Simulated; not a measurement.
ZnS in the zinc blende type, held in plane at the (110) lattices named and relaxed along the normal at PBE; tensile side. Left out are strains over 5 %, unequal in-plane strains and gaps under 0.1 eV.

Levels used, each named beside its values: PBE (plane waves to 420 eV, PAW); HSE06 (plane waves to 420 eV, PAW). Geometries and values that name no level are of the first. Spin–orbit coupling is left out; PBE gaps are too small against experiment. HSE06 ran on meshes of its own (5×4×5); its edges and gaps are taken over the mesh and over extra points off it, mostly where PBE has its edges.

| in-plane lattice of | in-plane strain (%) | HSE06 gap (eV) |
|---|---|---|
| Si | 0.5200 | 3.17 |
| GaP | 1.160 | 3.09 |
| AlP | 1.190 | 3.08 |
| Si +1 % | 1.520 | 3.05 |
| Si +2 % | 2.530 | 2.91 |
| Si +3 % | 3.530 | withheld |
| BeTe | 4.050 | 2.70 |
| MgS | 4.680 | 2.62 |

Problem. Fit y = a + b x to the rows shown by least squares, with x the second column and y the third, and predict the withheld row.

Solution. The fit gives a = 3.244 and b = -0.133, with a root-mean-square miss of 0.005 on the rows shown. At x = 3.530 it predicts 2.77; the run gives 2.78, a miss of -0.01.
